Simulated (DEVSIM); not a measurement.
Device: Ti/Ta2O5/p-Si capacitor, at 400 K.

```tsv
layer (left to right)	material	thickness (nm)	Na (cm⁻³)
1	Ta2O5	2.60	-
2	Si	5200	1.2e16
```

Metal gate on the left, work function 4.33 eV. Fixed charge at the semiconductor interface 0 cm⁻² (in units of +e); no interface traps.

This is a model device: material constants are rounded textbook-type values typed into the input, and sizes, dopings and lifetimes were drawn at random. Values at 300 K; Nc and Nv go as T^1.5, mobilities as T to minus their exponent, the gap by Varshni's rule with the affinity fixed.

```tsv
parameter	Ta2O5	Si
gap (eV)	4.4	1.124
affinity (eV)	3.3	4.05
permittivity	24	11.7
Nc (cm⁻³)	-	2.86e19
Nv (cm⁻³)	-	3.1e19
Varshni α (eV/K)	-	0.000473
Varshni β (K)	-	636
```

DEVSIM, 1D Poisson equation in equilibrium, Boltzmann statistics, complete ionisation; no quantum confinement or tunnelling. Metal contacts follow the ideal Schottky-Mott rule: no Fermi-level pinning, no interface dipoles.

Task: Tabulate band edges, carrier densities and field at -0.2 V on the gate.

Result: Energies count from the Fermi level of the right contact; mesh points crowd at the junctions.

| x (μm) | Ec (eV) | Ev (eV) | n (cm⁻³) | p (cm⁻³) | field (V/cm) |
|---|---|---|---|---|---|
| 0.000 | 1.230 | -3.170 | < 1e2 | < 1e2 | 16000 |
| 0.0009474 | 1.232 | -3.168 | < 1e2 | < 1e2 | 16000 |
| 0.001855 | 1.233 | -3.167 | < 1e2 | < 1e2 | 16000 |
| 0.002769 | 0.485 | -0.612 | 3.4e13 | 9.4e11 | 33000 |
| 0.005112 | 0.492 | -0.604 | 2.8e13 | 1.2e12 | 32000 |
| 0.009447 | 0.506 | -0.590 | 1.8e13 | 1.8e12 | 32000 |
| 0.01832 | 0.534 | -0.563 | 8.3e12 | 3.9e12 | 30000 |
| 0.04808 | 0.615 | -0.482 | 7.9e11 | 4.1e13 | 24000 |
| 0.1031 | 0.722 | -0.375 | 3.5e10 | 9.1e14 | 15000 |
| 0.2231 | 0.803 | -0.294 | 3.4e9 | 9.5e15 | 1800 |
| 0.4686 | 0.811 | -0.286 | 2.7e9 | 1.2e16 | ≈ 0 |
| 1.293 | 0.811 | -0.286 | 2.7e9 | 1.2e16 | ≈ 0 |
| 2.773 | 0.811 | -0.286 | 2.7e9 | 1.2e16 | ≈ 0 |
| 4.089 | 0.811 | -0.286 | 2.7e9 | 1.2e16 | ≈ 0 |
| 4.800 | 0.811 | -0.286 | 2.7e9 | 1.2e16 | ≈ 0 |
| 5.012 | 0.811 | -0.286 | 2.7e9 | 1.2e16 | ≈ 0 |
| 5.116 | 0.811 | -0.286 | 2.7e9 | 1.2e16 | ≈ 0 |
| 5.162 | 0.811 | -0.286 | 2.7e9 | 1.2e16 | ≈ 0 |
| 5.189 | 0.811 | -0.286 | 2.7e9 | 1.2e16 | ≈ 0 |
| 5.197 | 0.811 | -0.286 | 2.7e9 | 1.2e16 | ≈ 0 |
| 5.201 | 0.811 | -0.286 | 2.7e9 | 1.2e16 | ≈ 0 |
| 5.203 | 0.811 | -0.286 | 2.7e9 | 1.2e16 | ≈ 0 |
